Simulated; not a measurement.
**Effect of O → S on KNbO3**

Start from KNbO3 (space group P4mm, No. 99; a = 3.992 Å, c = 4.229 Å).

Perturbation: every O is replaced by S, then cell and atoms are relaxed.

Calculations: PBE (plane waves to 420 eV, PAW, without spin-orbit coupling), earlier PAW set. Γ-centred 10×10×8 mesh, Fermi–Dirac width 0.05 eV, for the changed cell.

* **Density**: 2.97 g/cm³ (base 4.44 g/cm³)
* **Lattice parameter a**: 8.929 bohr (base 7.544 bohr)
* **c/a ratio**: 1.211 (base 1.059)
* **Shortest interatomic distance**: 4.178 bohr (base 3.462 bohr)
* **Band gap**: zero (base 1.60 eV)

Final structure:

```
CELL_PARAMETERS angstrom
      4.72523     0.00000     0.00000
      0.00000     4.72523     0.00000
      0.00000     0.00000     5.72129
ATOMIC_POSITIONS crystal
  Nb 0.50000 0.50000 0.49192
  K  0.00000 0.00000 0.95011
  S  0.50000 0.50000 0.87836
  S  0.50000 0.00000 0.39280
  S  0.00000 0.50000 0.39280
```

No phonon test of stability was made. As relaxed here, KNbS3 is a hypothetical phase, not in the database extracts checked. All final runs are without spin polarisation. This is not the structure that KNbO3 has at room temperature and ambient pressure. A zero or small gap of KNbS3 can be the functional's error rather than a property of the material.

The program is an electronic-structure code.
